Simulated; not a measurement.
Start of a relaxation of a one-dimensional SrO body, 8 atoms a period:

```
CELL_PARAMETERS angstrom
     13.50000     0.00000     0.00000
      0.00000    13.50000     0.00000
      0.00000     0.00000     4.95360
ATOMIC_POSITIONS crystal
  Sr 0.40827 0.40827 0.00000
  O  0.40827 0.40827 0.50000
  O  0.40827 0.59173 0.00000
  Sr 0.40827 0.59173 0.50000
  O  0.59173 0.40827 0.00000
  Sr 0.59173 0.40827 0.50000
  Sr 0.59173 0.59173 0.00000
  O  0.59173 0.59173 0.50000
```

All values below come from PBE (plane waves to 420 eV, PAW). Mesh 1×1×62. No spin polarisation. Periodic along z alone, with about 11 Å of vacuum beside it. A hypothetical model. Fermi–Dirac width 0.02 eV. Atoms and the period are free.

Task: What does it relax into, and how much energy is released?

Result: The free energy falls by 0.247 eV a period.

```
CELL_PARAMETERS angstrom
     13.50000     0.00000     0.00000
      0.00000    13.50000     0.00000
      0.00000     0.00000     4.89241
ATOMIC_POSITIONS crystal
  Sr 0.40707 0.40707 0.00000
  O  0.41513 0.41513 0.50000
  O  0.41513 0.58487 0.00000
  Sr 0.40707 0.59293 0.50000
  O  0.58487 0.41513 0.00000
  Sr 0.59293 0.40707 0.50000
  Sr 0.59293 0.59293 0.00000
  O  0.58487 0.58487 0.50000
```
